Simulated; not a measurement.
Start from KI in the rock salt structure (space group Fm-3m, No. 225; a = 7.1824 Å). Axes: x, y, z lie along the cube axes.

The values are results of Kohn–Sham DFT with the PBE functional, run with PAW and 420 eV plane waves, spin-orbit coupling left out, not measurements.

Perturbation: an isotropic linear strain of +2.00 %; the atoms relax in the strained cell.

Problem. Predict the stress tensor and what it implies for the stiffness.

Solution. Stress of the strained cell less that of the base (GPa, compression positive):
```
  -0.55    0.00    0.00
   0.00   -0.55    0.00
   0.00    0.00   -0.55
```

Then B = −ΔP/(ΔV/V₀) with ΔV/V₀ = 0.0612 gives secant stiffness values (nonlinear terms included at this strain): B ≈ 8.9 GPa.

As a check, the harmonic strain energy −½ V₀ Δσ:ε is 4.7 meV/atom; the computed energy rise is 5.1 meV/atom.

Stability against distortions was not tested.
